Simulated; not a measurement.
Consider interstitial H in monoclinic ZrO2 with all lengths changed by -1 %, charge state +1. The step: H moves alone to another site; the atom moves 2.18 Å along (0.20, -0.17, 0.35) of the unit cell; the moving atom starts with neighbours O at 0.99, O at 1.88 Å and ends with O at 0.99, O at 1.95 Å. DFT values are from the program (plane-wave PAW, 420 eV unless said) in a cell of 96 host sites, spin-restricted, static, with no finite-size correction. The charge state is imposed; whether it is stable for some Fermi level was not computed. Sites that were not tried may lie lower. For the PBE band: the saddle point's order was not checked.

```csv
Level,Forward barrier (eV),Cost of the band or of the saddle's single point
"PBE, the Γ point alone, band relaxed",0.38,very roughly 40 core-minutes
"PBE, a 2×2×2 k-point mesh shifted by half a step, same geometries",0.38,about 5 core-minutes (a rough figure)
```

The program is a code for electronic structure.
